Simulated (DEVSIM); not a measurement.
Device: Co/Al2O3/p-In0.53Ga0.47As capacitor, at 300 K.

| layer (left to right) | material | thickness (nm) | Na (cm⁻³) |
|---|---|---|---|
| 1 | Al2O3 | 18.0 | - |
| 2 | In0.53Ga0.47As | 3000 | 3.6e16 |

Metal gate on the left, work function 5 eV. Fixed charge at the semiconductor interface -2.8e11 cm⁻² (in units of +e); no interface traps.

This is a model device: material constants are rounded textbook-type values typed into the input, and sizes, dopings and lifetimes were drawn at random. Values at 300 K.

| parameter | Al2O3 | In0.53Ga0.47As |
|---|---|---|
| gap (eV) | 6.8 | 0.74 |
| affinity (eV) | 1.35 | 4.51 |
| permittivity | 9 | 13.9 |
| Nc (cm⁻³) | - | 2.1e17 |
| Nv (cm⁻³) | - | 7.7e18 |

DEVSIM, 1D Poisson equation in equilibrium, Boltzmann statistics, complete ionisation; no quantum confinement or tunnelling. Metal contacts follow the ideal Schottky-Mott rule: no Fermi-level pinning, no interface dipoles.

Base results: capacitance of the dielectric stack (μF/cm²) 0.443; flat-band voltage (V) -0.01; minimum of the low-frequency capacitance (μF/cm²) 0.0774.

Problem. What follows from this one change: gate work function 5 → 5.3 eV?

Solution. capacitance of the dielectric stack little changed (0.443 μF/cm²); flat-band voltage -0.01 → 0.29 V; minimum of the low-frequency capacitance little changed (0.0774 μF/cm²).

Problem. What follows from this one change: fixed charge -2.8e+11 → 1.25e+11 cm^-2?

Solution. capacitance of the dielectric stack little changed (0.443 μF/cm²); flat-band voltage -0.01 → -0.16 V; minimum of the low-frequency capacitance little changed (0.0767 μF/cm²).

Problem. What follows from this one change: Al2O3 thickness 0.018 → 0.022 μm?

Solution. capacitance of the dielectric stack 0.443 → 0.362 μF/cm²; flat-band voltage -0.01 → 0.01 V; minimum of the low-frequency capacitance 0.0774 → 0.0737 μF/cm².
